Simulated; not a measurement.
# A series of runs on Zr (Im-3m, 1 atom in the cell)

Space group Im-3m (No. 229); a = b = c = 3.6200 Å, α = β = γ = 90.00°

```csv
atom,site,symmetry,x,y,z
Zr,2a,m-3m,0.0000,0.0000,0.0000
```
(The calculation used a cell of 1 atom; values per cell refer to that cell.)

Base run A: LDA (PW92), default PAW files made with PBE, self-consistent single point.

Its settings: basis.ecutwfc = 30.9 Ry; kpoints.mp_grid.grid = 10 10 10; hamiltonian.xc = lda; hamiltonian.pseudopotentials = {kind: paw} (the program's default PAW files); scf.occupations.method = cold; scf.occupations.width = 0.0037 Ry.

The starting cell comes from a database of published, mostly measured structures (it also holds non-ambient and calculated ones), without a prior relaxation at this level. This bcc form is zirconium's high-temperature phase, here held static; the stable form at ambient conditions is hcp. In the base run, with a pressure of about -10 GPa the cell is away from its equilibrium volume at this level. The program's pressure includes its estimate of the finite-basis (Pulay) stress.

ΔF is the free energy per atom less that of run A. With cold smearing, F and TS are not a physical free energy and entropy term at a temperature, and TS can be negative. All runs share one k-mesh, which was not converged for each width, so changes of a few meV/atom may partly come from the mesh. 

```csv
run,scf.occupations.width,ΔF (meV/atom),pressure (GPa),TS (meV/atom)
A,0.0037 Ry,0.00,-10.05,1.5
B,0.0001 Ry,0.99,-10.24,0.0
C,0.0007 Ry,0.96,-10.24,0.1
D,0.0018 Ry,0.75,-10.19,0.6
E,0.0073 Ry,-1.82,-9.90,4.1
F,0.011 Ry,-3.4,-9.91,2.7
G,0.0147 Ry,-3.5,-10.02,-2.4
H,0.022 Ry,-0.73,-10.03,-10.9
I,0.0367 Ry,0.86,-9.46,18.8
J,0.0588 Ry,-28.5,-8.50,109.9
```

Run J against A: The free energy goes down by 28.5 meV/atom and the pressure goes from -10.05 to -8.50 GPa.

Run G against A: The free energy drops by 3.5 meV/atom and the pressure hardly changes (-10.05 to -10.02 GPa).

Run E against A: The free energy drops by 1.8 meV/atom and the pressure goes from -10.05 to -9.90 GPa.

Keys are those of the program.
